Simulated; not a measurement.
Base system: ZrIr in the CsCl type structure (space group Pm-3m, No. 221; relaxed with 0.1 eV smearing).

```xyz
2
Lattice="3.2690 0.0000 0.0000 0.0000 3.2690 0.0000 0.0000 0.0000 3.2690" Properties=species:S:1:pos:R:3 pbc="T T T"
Zr     1.6345     1.6345     1.6345
Ir     0.0000     0.0000     0.0000
```

Cartesian axes are those of the cell as printed.

Calculations: unnamed code, PBEsol, PAW, cutoff 420 eV, no SOC.

Base values:

```
Quantity                          Value
-----------------------------  --------
Shortest interatomic distance  283.1 pm
```

The change: biaxial strain +1.89 %, plane normal [111], relaxed out of plane (Cartesian); in-plane vectors clamped, the third vector and the atoms free.

### Question
How does this affect the out-of-plane strain, energy relative to the base and shortest interatomic distance?

### Answer
The out-of-plane strain comes out as -1.97 %; the energy increases by 10 meV/atom; the shortest interatomic distance falls by 5.6 pm, from 283.1 pm to 277.5 pm.

No phonon test of stability was made. All final runs are without spin polarisation. An odd electron count without spin: ZrIr.
